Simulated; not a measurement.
Band offset of Si/GaP (110) on Si by the potential line-up, from a (110) superlattice of 4 layers of Si and 16 of GaP (Si in the diamond structure, GaP in zinc blende), in-plane lattice that of Si; the cell holds Si8Ga16P16. Offsets are the edge of GaP less that of Si.

Methods: PBE (plane waves to 420 eV, PAW); HSE06 (plane waves to 420 eV, PAW). Geometries and values that name no level are of the first. Scalar-relativistic, without spin–orbit coupling; PBE gaps are too small against experiment. Its k-point mesh 6×5×1, Fermi–Dirac width 0.01 eV. HSE06 ran on meshes of its own (5×4×5); its edges and gaps are taken over the mesh and over extra points off it, mostly where PBE has its edges.

| quantity (eV) | Si | GaP |
|---|---|---|
| valence edge over the bulk's mean potential (HSE06) | 4.333 | 3.038 |
| conduction edge over the same (HSE06) | 5.494 | 5.296 |

In the superlattice the mean electrostatic potential energy in GaP lies +0.925 eV against that in Si (PBE). Four layers of Si are thin for a bulk-like mean potential, and thicker Si was not compared here, so the offsets are rough.

Problem. Work out the offsets and the type of alignment.

Solution. Valence: 3.038 − (4.333) + (+0.925) = -0.37 eV. Conduction: 5.296 − (5.494) + (+0.925) = +0.73 eV. The junction is type I (straddling).
